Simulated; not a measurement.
# Point defects in LiTaO3

Start from a 20-atom supercell of LiTaO$_{3}$ (space group R3c, No. 161; a = 5.191 Å, c = 13.914 Å (hexagonal axes)) at its relaxed geometry.

One neutral defect a cell, atoms relaxed at fixed cell.

Calculations: Kohn–Sham DFT with the PBE functional, run with PAW and 420 eV plane waves, no spin-orbit coupling, earlier PAW set.

```json
[
 {"case": "perfect supercell", "largest displacement of a host atom from its site in the perfect cell": "–", "total moment of the cell": "–", "gap of the supercell": "3.82 eV", "pressure": "0.0 GPa"},
 {"case": "O on a Li site (antisite), unshaken start", "largest displacement of a host atom from its site in the perfect cell": "0.16 Å", "total moment of the cell": "3.0 μB", "gap of the supercell": "0.92 eV", "pressure": "3.1 GPa"},
 {"case": "Ta interstitial (started 1.83 Å from the nearest host atom)", "largest displacement of a host atom from its site in the perfect cell": "about 1.2 Å", "total moment of the cell": "0.0 μB", "gap of the supercell": "zero", "pressure": "6.7 GPa"},
 {"case": "Ta on a O site (antisite)", "largest displacement of a host atom from its site in the perfect cell": "about 0.7 Å", "total moment of the cell": "0.6 μB", "gap of the supercell": "zero", "pressure": "4.2 GPa"}
]
```

Other magnetic orders, which the real material may have, were not ruled out. In so small a cell the defect repeats every few ångströms: this is an ordered compound, not a dilute defect. A case with no gap was solved on a k-mesh chosen for an insulator, which is coarse for it. The O antisite started unshaken, in a cell that has no symmetry left (P1); the other defects started slightly shaken. With Ta present, leaving out spin-orbit coupling can change the band edges. Starting moments died away, wholly or in part, for Ta interstitial (started 1.83 Å from the nearest host atom) and Ta on a O site (antisite); another magnetic solution may exist. No Hubbard U is applied, and correlation can decide whether such a compound is a metal. The gap of the O antisite joins edges of opposite spin (a spin-flip gap).
